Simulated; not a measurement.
Input and output of a self-consistent single point for Ni (Fm-3m, 1 atom in the cell) (unnamed code).

Level of theory: PBE, norm-conserving files (source: dft) (plane waves; the unnamed code).

The change in words: lattice scaled by 0.98; basis.ecutwfc: 30.9 Ry → 205.8 Ry; hamiltonian.pseudopotentials: {kind: paw} (the program's default PAW files) → {kind: nc, source: dft}. Reference geometry:
```
CELL_PARAMETERS angstrom
      0.00000     1.75472     1.75472
      1.75472     0.00000     1.75472
      1.75472     1.75472     0.00000
ATOMIC_POSITIONS crystal
  Ni 0.00000 0.00000 0.00000
```
Moments meant for the start (each program seeds them in its own way; μB, in the order of the atoms Ni): 1.0.

Reference input (self-consistent single point, DFT, PBE, plane waves, default PAW files): basis.ecutwfc = 30.9 Ry; kpoints.mp_grid.grid = 16 16 16; hamiltonian.xc = pbe; hamiltonian.pseudopotentials = {kind: paw} (the program's default PAW files); magnetization.spin_polarized = true; scf.occupations.method = gaussian; scf.occupations.width = 0.0073 Ry. This run's input differs from it in these lines:

Unnamed-code input:
```diff
@@ -3,5 +3,5 @@
   lattice:
-    - [0.000000, 1.754720, 1.754720]
-    - [1.754720, 0.000000, 1.754720]
-    - [1.754720, 1.754720, 0.000000]
+    - [0.000000, 1.719626, 1.719626]
+    - [1.719626, 0.000000, 1.719626]
+    - [1.719626, 1.719626, 0.000000]
   atoms:
@@ -9,3 +9,3 @@
 basis:
-  ecutwfc: 30.9 Ry
+  ecutwfc: 205.8 Ry
 kpoints:
@@ -14,3 +14,3 @@
   xc: pbe
-  pseudopotentials: { kind: paw }
+  pseudopotentials: { kind: nc, source: dft }
 magnetization:
```

Output, abridged:

```
SCF iter   1: F=—  HF=-4636.107141 eV  |F-HF|=—  |Δ(HF+E_count)|=         —  Δρ=5.24e-2 (↑4.76e-2 ↓5.24e-2)  dr2=2.00e-2  dr2_m=1.78e-1  M=0.677 μB ∫|m|=0.720 μB  β_m=0.30  ethr=1.11e-4  ⟨swp⟩=1.0  Hψ=29889  notcnv=0
all-band conjugate gradients solve this SCF's bands
preconditioner: auto → none
SCF iter   2: F=—  HF=-4636.120791 eV  |F-HF|=—  |Δ(HF+E_count)|=   1.36e-2  Δρ=3.80e-2 (↑3.54e-2 ↓3.80e-2)  dr2=8.64e-3  dr2_m=9.78e-2  M=0.657 μB ∫|m|=0.714 μB  β_m=0.30  ethr=1.11e-4  ⟨swp⟩=1.0  Hψ=4060  notcnv=0
   [... lines left out ...]
SCF iter  10: F=—  HF=-4636.140949 eV  |F-HF|=—  |Δ(HF+E_count)|=   1.63e-8  Δρ=7.11e-6 (↑4.54e-6 ↓7.11e-6)  dr2=5.15e-10  dr2_m=3.05e-9  M=0.599 μB ∫|m|=0.695 μB  β_m=0.95  ethr=5.05e-11  ⟨swp⟩=3.0  Hψ=10547  notcnv=0
SCF iter  11: F=-4636.140949 eV  HF=-4636.140949 eV  |F-HF|=4.18e-11  |Δ(HF+E_count)|=  6.36e-10  Δρ=1.53e-6 (↑1.53e-6 ↓1.33e-6)  dr2=6.34e-12  dr2_m=1.85e-10  M=0.599 μB ∫|m|=0.695 μB  ethr=2.86e-12  ⟨swp⟩=3.0  Hψ=9813  notcnv=0
SCF 1 converged in 11 iterations: F = -4636.140949 eV  dr2 = 6.34e-12
Magnetization: 0.5987 μB (9.2994 up, 8.7006 down)
Absolute magnetization: 0.6953 μB (∫|ρ↑−ρ↓|)
Spin contamination: 0.0069 ħ² per cell (⟨S²⟩ above its minimum at these occupations)
Per-site moments (μB) at R_I (Å): [(0.6393947735781238, 1.003166344706376)]
Free energy (F): -4636.140949 eV
Internal energy: -4636.133495 eV  (E = F + TS)
E sigma→0 (E₀):  -4636.137222 eV
Entropy (-TS):   -0.007455 eV (-7.455 meV/atom)
Fermi energy:    19.911842 eV
--- Forces (eV/Å), atoms counted from 1 ---
  atom   1  Ni     0.00000000     0.00000000     0.00000000
--- Stress (GPa, compression-positive) ---
       15.815143       0.000000      -0.000000
       -0.000000      15.815143       0.000000
        0.000000       0.000000      15.815143
  P = ⅓ Tr σ = 15.8151 GPa (158.151 kbar)
  The stress holds the Pulay correction. Without it, at fixed plane waves, as pw.x and ABINIT print it: P = 15.8032 GPa
```

The run converged in 11 iterations. Against the reference run the pressure goes from 1.34 to 15.82 GPa and the size of the net moment stays at 0.60 μB/atom.

The starting cell has typed, rounded lattice constants, without a prior relaxation at this level. Its lattice was rescaled by up to half a per cent. For this run, on top of that: lattice scaled by 0.98. With one magnetic atom in the cell only a parallel order is possible. The unnamed code's pressure includes its estimate of the finite-basis (Pulay) stress.

Cost on one core of a shared machine: roughly 40 s.
